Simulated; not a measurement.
One hop of O vacancy in monoclinic ZrO2, charge 0 (a nearby O jumps into the vacancy, along (0.00, -0.14, -0.48) of the unit cell), with the cell strained by ±1.5 % along x and y with z held against the relaxed PBE lattice. Calculation: PBE, PAW (plane waves to 420 eV). Climbing-image NEB, 96 sites, path relaxed at Γ, energies on a shifted 2×2×2 k-mesh at those geometries, static nuclei, no finite-size correction.

In the stretched cell the barrier is 1.45 eV, with neighbours at the saddle Zr at 1.98, Zr at 2.28, Zr at 2.45 Å.

### Question
What is it in the compressed cell?

### Answer
1.40 eV, with neighbours at the saddle Zr at 1.98, Zr at 2.20, Zr at 2.39 Å. The barrier is slightly higher in the stretched cell.
